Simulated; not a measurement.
The reference is a 24-atom supercell of TiB2 (space group P6/mmm, No. 191; a = 3.017 Å, c = 3.185 Å) at its relaxed geometry.

All numbers come from PBEsol/PAW, no SOC, earlier PAW set.

Before the change:

```
Quantity   Result
--------  -------
Pressure  0.0 GPa
```

The change: a neutral B on a Ti site (antisite), atoms relaxed at fixed cell, starting from a slightly rattled geometry.

Problem. What does the calculation give for the pressure, largest displacement of a host atom from its site in the perfect cell and shift of the substituted atom off its lattice site after the change?

Solution. The pressure goes from zero to -1.0 GPa; the largest displacement of a host atom from its site in the perfect cell is 0.13 Å; the shift of the substituted atom off its lattice site is 1.06 Å.

The cell is small, so the values are those of an ordered compound at a high defect concentration; dilute-limit values will differ. The mesh was chosen for an insulator and is coarse for the gapless case. The final runs are not spin-polarised. The defect cell is not spin-polarised.
